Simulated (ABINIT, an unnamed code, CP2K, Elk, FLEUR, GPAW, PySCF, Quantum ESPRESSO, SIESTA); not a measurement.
**Code comparison for K₂S (Fm-3m, 3 atoms in the cell)**

Self-consistent single point.

```
CELL_PARAMETERS angstrom
      0.00000     3.67654     3.67654
      3.67654     0.00000     3.67654
      3.67654     3.67654     0.00000
ATOMIC_POSITIONS crystal
  K  0.75000 0.75000 0.75000
  K  0.25000 0.25000 0.25000
  S  0.00000 0.00000 0.00000
```

Shared settings, as the unnamed code writes them: kpoints.mp_grid.grid = 4 4 4; scf.occupations.method = fermi_dirac; scf.occupations.width = 0.01 eV. Potentials and cutoffs stand in the table.

```csv
code,model,pressure (GPa),gap on the mesh (eV),cutoff
GPAW,"LDA (Perdew-Wang 92), GPAW PAW datasets LDA (gpaw-data 1.0.1)",-1.43,2.158,550 eV
CP2K,"LDA (Pade form), GPW, DZVP-MOLOPT-SR-GTH basis, GTH-PADE potentials (GTH_POTENTIALS)",-1.27,2.243,grid 500 Ry
Elk,"LDA (PW92), all-electron FP-LAPW, Elk's shipped species files, APW+lo basis with extra local orbitals",–,2.161,rgkmax 8
ABINIT,"LDA (PW92), PAW (JTH v2.0 LDA PAW)",-1.30,2.149,571 eV
PySCF,"LDA, Gaussian basis gth-dzvp-molopt-sr, GTH pseudopotentials gth-pade, FFT density fitting with multigrid",–,2.248,grid 60 Ha
SIESTA,"LDA PW92, numerical atomic orbitals TZP, PseudoDojo LDA standard norm-conserving potentials (rewritten from UPF to PSML)",-1.38,1.900,grid 300 Ry
Quantum ESPRESSO,"LDA (PZ), GBRV 1.5 ultrasoft (LDA) pseudopotentials",-2.20,2.153,40 Ry
FLEUR,"LDA (Perdew-Zunger), all-electron FLAPW (FLEUR), scalar-relativistic valence",–,2.173,Kmax 3.8 1/bohr
unnamed code,"LDA (PW92), default PAW files made with PBE",-1.37,2.154,default
```

A dash marks a value that a program does not give, or that is left out as unsure.

Gaps are read on the mesh.

The spread over the programs that give each value: pressure within 0.93 GPa; gap on the mesh within 0.348 eV.

CP2K, PySCF and SIESTA use small atom-centred bases, whose incompleteness enters pressures, forces and empty levels differently from a plane-wave cutoff. Elk and FLEUR treat all electrons, but the usual bases taken here (sphere radii, linearisation, local orbitals, empty states) were not tested for convergence, so the values are no reference for the others. The unnamed code's pressure is given at a fixed set of plane waves, as the other plane-wave codes print theirs. The same LDA comes in different parametrisations, which differ slightly. In the gap, SIESTA (by 0.253) lies more than 0.12 eV from the median of the plane-wave programs. Most of the spread in pressure comes from Quantum ESPRESSO alone (-2.20 GPa, against -1.27 to -1.43 GPa in the others). Its stress was not tested for convergence with the 40 Ry cutoff, so this outlier may be numerical and is no measure of how far converged LDA pressures differ.

The starting cell comes from a database of computed structures (which also holds hypothetical and non-ambient phases and stackings), without a prior relaxation at this level. Its lattice was rescaled by a random factor within 2.5 % of one.

Keys are those of the unnamed code.
